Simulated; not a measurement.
Band offset of GaAs/Ga0.5In0.5P (001) on GaAs by the potential line-up, from a (001) superlattice of 6 double layers of GaAs and 6 of Ga0.5In0.5P (both in the zinc blende type), in-plane lattice that of GaAs; the cell holds Ga36As24In12P24 (the alloy is one fixed pattern in a 16-atom cell, repeated, and so ordered). Offsets are the edge of Ga0.5In0.5P less that of GaAs.

Levels used, each named beside its values: PBE (plane waves to 420 eV, PAW); HSE06 (plane waves to 420 eV, PAW). Geometries and values that name no level are of the first. No spin–orbit coupling; PBE gaps are too small against experiment. Its k-point mesh 4×4×1, Fermi–Dirac width 0.01 eV. HSE06 ran on meshes of its own (5×5×4, 2×2×3); its edges and gaps are taken over the mesh and over extra points off it, mostly where PBE has its edges.

```
quantity (eV)                                         GaAs  Ga0.5In0.5P
---------------------------------------------------  -----  -----------
valence edge over the bulk's mean potential (HSE06)  1.198        2.899
conduction edge over the same (HSE06)                2.193        4.582
```

In the superlattice the mean electrostatic potential energy in Ga0.5In0.5P lies -2.032 eV against that in GaAs (PBE).

### Question
Work out the offsets and the type of alignment.

### Answer
Valence: 2.899 − (1.198) + (-2.032) = -0.33 eV. Conduction: 4.582 − (2.193) + (-2.032) = +0.36 eV. The junction is type I (straddling).
